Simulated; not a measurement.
Base system: Ag2O (space group Pn-3m, No. 224).

```
Ag2O
1.0
    4.81240     0.00000     0.00000
    0.00000     4.81240     0.00000
    0.00000     0.00000     4.81240
Ag O
4 2
Direct
  0.25000   0.25000   0.75000
  0.25000   0.75000   0.25000
  0.75000   0.75000   0.75000
  0.75000   0.25000   0.25000
  0.00000   0.00000   0.00000
  0.50000   0.50000   0.50000
```

Method: plane-wave PAW DFT at the PBE level (unnamed code 420 eV), spin-orbit coupling left out.

Base values:

The pressure comes out as 0.0 GPa. The band gap is zero.

The change: the cell is scaled by 0.9880 in all directions, atoms relaxed at fixed cell.

Q: What does the calculation give for the energy relative to the base after the change?

A: The energy increases by 5.5 meV/atom.

Q: What does the calculation give for the pressure after the change?

A: The pressure goes from zero to 2.8 GPa.

Q: What does the calculation give for the band gap after the change?

A: The band gap is still zero.

The mesh was chosen for an insulator and is coarse for the gapless case. The cells carry an imposed strain or load. No phonon test of stability was made. No Hubbard U is applied, and correlation can decide whether such a compound is a metal. The final runs are not spin-polarised. The zero or small gap of Ag2O can change with the level of theory.
